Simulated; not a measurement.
Start of a relaxation of NiAl (1 1 0) on alpha cristobalite (1 0 0) (film strained to the substrate, faces as cut), prepared with a machine-learned potential:

```yaml
crystal:
  lattice:
    - [7.09880, 0.00000, 0.16684]
    - [0.00000, 5.08305, -0.03266]
    - [-2.34437, -0.59115, 25.21848]
  atoms:
    - { symbol: Si, position: [0.82732, 0.79482, 0.10149] }
    - { symbol: Si, position: [0.57710, 0.30403, 0.10042] }
    - { symbol: O, position: [0.89810, 0.71163, 0.04422] }
    - { symbol: O, position: [0.65519, 0.60081, 0.11668] }
    - { symbol: O, position: [0.47717, 0.29824, 0.04094] }
    - { symbol: O, position: [0.75447, 0.09933, 0.10358] }
    - { symbol: O, position: [0.00310, 0.77418, 0.14561] }
    - { symbol: O, position: [0.42448, 0.22218, 0.14212] }
    - { symbol: Si, position: [0.87414, 0.82947, 0.30606] }
    - { symbol: Si, position: [0.35130, 0.21749, 0.20152] }
    - { symbol: Si, position: [0.62107, 0.33148, 0.30426] }
    - { symbol: Si, position: [0.10292, 0.72107, 0.20368] }
    - { symbol: O, position: [0.95343, 0.76538, 0.24862] }
    - { symbol: O, position: [0.70098, 0.62945, 0.31553] }
    - { symbol: O, position: [0.51979, 0.30671, 0.24488] }
    - { symbol: O, position: [0.79823, 0.13001, 0.30845] }
    - { symbol: O, position: [0.28269, 0.92065, 0.21351] }
    - { symbol: O, position: [0.04297, 0.80528, 0.35202] }
    - { symbol: O, position: [0.17379, 0.41747, 0.20523] }
    - { symbol: O, position: [0.47183, 0.26340, 0.34781] }
    - { symbol: Si, position: [0.92532, 0.86327, 0.51341] }
    - { symbol: Si, position: [0.39843, 0.25765, 0.40706] }
    - { symbol: Si, position: [0.66136, 0.36259, 0.51081] }
    - { symbol: Si, position: [0.14829, 0.76008, 0.40966] }
    - { symbol: O, position: [0.00002, 0.79992, 0.45518] }
    - { symbol: O, position: [0.75166, 0.65844, 0.52267] }
    - { symbol: O, position: [0.56887, 0.34606, 0.45007] }
    - { symbol: O, position: [0.83920, 0.15992, 0.51419] }
    - { symbol: O, position: [0.32604, 0.96327, 0.41978] }
    - { symbol: O, position: [0.09547, 0.84979, 0.55923] }
    - { symbol: O, position: [0.22324, 0.45927, 0.41245] }
    - { symbol: O, position: [0.50588, 0.30244, 0.55286] }
    - { symbol: Al, position: [0.81028, 0.60517, 0.64398] }
    - { symbol: Al, position: [0.48561, 0.27996, 0.62360] }
    - { symbol: Al, position: [0.12956, 0.91643, 0.62993] }
    - { symbol: Ni, position: [0.81142, 0.10516, 0.65072] }
    - { symbol: Ni, position: [0.47378, 0.77523, 0.64722] }
    - { symbol: Ni, position: [0.14519, 0.42179, 0.64774] }
    - { symbol: Al, position: [0.65319, 0.94354, 0.72328] }
    - { symbol: Al, position: [0.32382, 0.61854, 0.72235] }
    - { symbol: Al, position: [0.99516, 0.29411, 0.72484] }
    - { symbol: Ni, position: [0.64847, 0.43606, 0.71961] }
    - { symbol: Ni, position: [0.32420, 0.11617, 0.71736] }
    - { symbol: Ni, position: [0.99751, 0.79592, 0.72211] }
    - { symbol: Al, position: [0.50481, 0.30493, 0.80139] }
    - { symbol: Al, position: [0.17692, 0.98280, 0.80209] }
    - { symbol: Al, position: [0.83307, 0.62789, 0.80064] }
    - { symbol: Ni, position: [0.50493, 0.80446, 0.80186] }
    - { symbol: Ni, position: [0.17360, 0.48558, 0.80260] }
    - { symbol: Ni, position: [0.83626, 0.12475, 0.80000] }
    - { symbol: Al, position: [0.35339, 0.66599, 0.87984] }
    - { symbol: Al, position: [0.01430, 0.31771, 0.87796] }
    - { symbol: Al, position: [0.68601, 0.99384, 0.88045] }
    - { symbol: Ni, position: [0.35879, 0.17274, 0.88295] }
    - { symbol: Ni, position: [0.01227, 0.81683, 0.88120] }
    - { symbol: Ni, position: [0.68588, 0.49681, 0.88512] }
    - { symbol: Al, position: [0.19962, 0.00789, 0.95985] }
    - { symbol: Al, position: [0.87273, 0.68987, 0.97327] }
    - { symbol: Al, position: [0.52865, 0.33684, 0.97285] }
    - { symbol: Ni, position: [0.19422, 0.50822, 0.95276] }
    - { symbol: Ni, position: [0.86735, 0.18436, 0.95519] }
    - { symbol: Ni, position: [0.53341, 0.83742, 0.95502] }
```

Computed with PBE (plane waves to 420 eV, PAW). Scalar-relativistic, without spin–orbit coupling; the runs are not spin-polarised. Its k-point mesh 4×5×1, Fermi–Dirac width 0.05 eV.

Held fixed: cell quantities a, b, gamma; free forces relaxed under 0.04 eV/Å.

Task: What does it relax into, and how much energy is released?

Result: The energy falls by 0.596 eV, and the end has space group P1.

```yaml
crystal:
  lattice:
    - [7.09680, 0.00060, 0.23727]
    - [0.00061, 5.08287, -0.05417]
    - [-2.07848, -0.70226, 24.57851]
  atoms:
    - { symbol: Si, position: [0.83648, 0.79766, 0.10557] }
    - { symbol: Si, position: [0.59879, 0.29870, 0.10545] }
    - { symbol: O, position: [0.87712, 0.75982, 0.04180] }
    - { symbol: O, position: [0.66897, 0.59857, 0.12152] }
    - { symbol: O, position: [0.53522, 0.26504, 0.04147] }
    - { symbol: O, position: [0.77197, 0.09853, 0.12033] }
    - { symbol: O, position: [0.02961, 0.74103, 0.14185] }
    - { symbol: O, position: [0.41931, 0.23575, 0.14163] }
    - { symbol: Si, position: [0.87844, 0.82800, 0.30691] }
    - { symbol: Si, position: [0.35885, 0.22100, 0.20405] }
    - { symbol: Si, position: [0.62851, 0.32761, 0.30683] }
    - { symbol: Si, position: [0.11152, 0.72118, 0.20416] }
    - { symbol: O, position: [0.94321, 0.78294, 0.24526] }
    - { symbol: O, position: [0.70797, 0.62604, 0.31845] }
    - { symbol: O, position: [0.54046, 0.29079, 0.24513] }
    - { symbol: O, position: [0.80395, 0.12716, 0.31661] }
    - { symbol: O, position: [0.28632, 0.92633, 0.21600] }
    - { symbol: O, position: [0.05974, 0.79040, 0.34904] }
    - { symbol: O, position: [0.18766, 0.42558, 0.21506] }
    - { symbol: O, position: [0.46483, 0.27018, 0.34885] }
    - { symbol: Si, position: [0.92375, 0.83801, 0.51529] }
    - { symbol: Si, position: [0.39668, 0.26493, 0.41042] }
    - { symbol: Si, position: [0.64858, 0.33919, 0.51512] }
    - { symbol: Si, position: [0.14481, 0.76364, 0.41066] }
    - { symbol: O, position: [0.97327, 0.79832, 0.45225] }
    - { symbol: O, position: [0.78407, 0.59820, 0.53649] }
    - { symbol: O, position: [0.57564, 0.35158, 0.45190] }
    - { symbol: O, position: [0.79329, 0.09623, 0.52202] }
    - { symbol: O, position: [0.31696, 0.97411, 0.42364] }
    - { symbol: O, position: [0.10870, 0.85389, 0.55570] }
    - { symbol: O, position: [0.22472, 0.46901, 0.41874] }
    - { symbol: O, position: [0.47719, 0.32677, 0.55505] }
    - { symbol: Al, position: [0.80261, 0.61269, 0.62864] }
    - { symbol: Al, position: [0.46603, 0.28467, 0.62583] }
    - { symbol: Al, position: [0.13850, 0.93980, 0.62607] }
    - { symbol: Ni, position: [0.80576, 0.11424, 0.64111] }
    - { symbol: Ni, position: [0.48317, 0.79722, 0.64228] }
    - { symbol: Ni, position: [0.12739, 0.43289, 0.64248] }
    - { symbol: Al, position: [0.65561, 0.96431, 0.71835] }
    - { symbol: Al, position: [0.31961, 0.63037, 0.71538] }
    - { symbol: Al, position: [0.98182, 0.29062, 0.71851] }
    - { symbol: Ni, position: [0.64862, 0.46144, 0.71454] }
    - { symbol: Ni, position: [0.31839, 0.13059, 0.71323] }
    - { symbol: Ni, position: [0.98835, 0.79190, 0.71431] }
    - { symbol: Al, position: [0.50201, 0.31199, 0.79822] }
    - { symbol: Al, position: [0.16778, 0.97682, 0.79763] }
    - { symbol: Al, position: [0.83141, 0.63912, 0.79840] }
    - { symbol: Ni, position: [0.50079, 0.81223, 0.79827] }
    - { symbol: Ni, position: [0.16887, 0.47782, 0.79664] }
    - { symbol: Ni, position: [0.83191, 0.13757, 0.79998] }
    - { symbol: Al, position: [0.34578, 0.65785, 0.87808] }
    - { symbol: Al, position: [0.01885, 0.32529, 0.87815] }
    - { symbol: Al, position: [0.68121, 0.98898, 0.88230] }
    - { symbol: Ni, position: [0.35439, 0.16114, 0.88031] }
    - { symbol: Ni, position: [0.00926, 0.82182, 0.88022] }
    - { symbol: Ni, position: [0.68318, 0.48951, 0.88534] }
    - { symbol: Al, position: [0.19625, 0.00638, 0.96271] }
    - { symbol: Al, position: [0.87041, 0.67869, 0.97273] }
    - { symbol: Al, position: [0.52725, 0.33665, 0.97292] }
    - { symbol: Ni, position: [0.19619, 0.50606, 0.95533] }
    - { symbol: Ni, position: [0.87517, 0.18752, 0.95504] }
    - { symbol: Ni, position: [0.51508, 0.82039, 0.95552] }
```
